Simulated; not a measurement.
# A computed series for Cs2SnI6: pressure series

Start from Cs2SnI6 (space group Fm-3m, No. 225; a = 12.033 Å).

Cell and atoms are relaxed at each pressure.

Computed with PBE (PAW; 420 eV plane waves; spin-orbit coupling left out).

Notes on the quantities. enthalpy: H = E + PV relative to the base's energy.

```tsv
change	lattice parameter a	enthalpy
base	22.739 bohr	–
pressure 0.7 GPa	22.157 bohr	+0.20 eV/atom
pressure 1.5 GPa	…	+0.42 eV/atom
pressure 3 GPa	21.244 bohr	+0.80 eV/atom
pressure 5 GPa	20.775 bohr	+1.28 eV/atom
pressure 7.5 GPa	…	+1.84 eV/atom
pressure 10 GPa	…	+2.36 eV/atom
```

Q: Some entries are withheld; estimate them.

A: 
- pressure 1.5 GPa, lattice parameter a: 21.758 bohr
- pressure 7.5 GPa, lattice parameter a: 20.349 bohr
- pressure 10 GPa, lattice parameter a: 20.024 bohr

The mesh was chosen for an insulator and is coarse for the gapless case. Load acts through the strain it causes; cell and atoms are relaxed under it. No phonon test of stability was made. No other phases were tried under pressure. The final runs are not spin-polarised.
